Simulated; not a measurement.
# Response to strain in ZrSe2

Take ZrSe2 in the CdI2 type structure (space group P-3m1, No. 164; a = 3.660 Å, c = 5.841 Å; layered, stacked along the Cartesian z axis; relaxed with 0.1 eV smearing) as the base.

Strains are applied to the cell and any free atomic positions relax.

Level of theory: PBEsol-D3(BJ) (PAW; 420 eV plane waves; spin-orbit coupling left out).

Notes on the quantities. pressure: mean of the normal stresses, compression positive; energy relative to the base: free energy F.

```tsv
variant	pressure	energy relative to the base	shortest interatomic distance
base	0.0 GPa	0 meV/atom	2.655 Å
isotropic strain −2.00 %	(withheld)	+13 meV/atom	2.635 Å
isotropic strain −1.50 %	(withheld)	+7.2 meV/atom	2.640 Å
isotropic strain −1.00 %	1.5 GPa	+3.1 meV/atom	2.645 Å
isotropic strain −0.50 %	0.7 GPa	+0.8 meV/atom	2.651 Å
isotropic strain +0.50 %	-0.7 GPa	+0.7 meV/atom	2.660 Å
isotropic strain +1.00 %	-1.3 GPa	+2.9 meV/atom	2.665 Å
isotropic strain +1.50 %	(withheld)	+6.3 meV/atom	2.670 Å
isotropic strain +2.00 %	(withheld)	+11 meV/atom	2.674 Å
isotropic strain +2.50 %	-2.9 GPa	+17 meV/atom	2.678 Å
```

What belongs in the blanks?


- isotropic strain −2.00 %, pressure: 3.4 GPa
- isotropic strain −1.50 %, pressure: 2.4 GPa
- isotropic strain +1.50 %, pressure: -1.9 GPa
- isotropic strain +2.00 %, pressure: -2.4 GPa

No phonon test of stability was made. The final runs are not spin-polarised.
